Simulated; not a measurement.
**Pressure series in CsPbF3**

Consider CsPbF3 in the cubic perovskite structure (space group Pm-3m, No. 221; a = 4.8142 Å).

Cell and atoms are relaxed at each pressure.

The values are results of plane-wave PAW DFT at the PBEsol level (unnamed code 420 eV), no SOC, not measurements.

```csv
pressure (GPa),volume per atom (Å³/atom)
-2,23.471
0,22.315
1.8,21.512
4.2,20.646
9,?
18,17.715
30,16.291
45,15.075
60,14.186
```

### Question
Fit the third-order Birch–Murnaghan form P(V) = (3B₀/2)[(V₀/V)^(7/3) − (V₀/V)^(5/3)]·[1 + (3/4)(B₀′ − 4)((V₀/V)^(2/3) − 1)] (squares taken in P) to the rows shown and predict the withheld row.

### Answer
Least squares on the printed values gives V₀ = 22.315 Å³/atom, B₀ = 45.5 GPa, B₀′ = 4.7; this predicts 19.360 Å³/atom, and the run gives 19.348 Å³/atom, 0.012 lower.

A case with no gap was solved on a k-mesh chosen for an insulator, which is coarse for it. Load acts through the strain it causes; cell and atoms are relaxed under it. Whether these cells are dynamically stable was not tested. No other phases were tried under pressure. All final runs are without spin polarisation. Many cubic perovskites are stable only at high temperature; tilts and polar distortions were not tested.
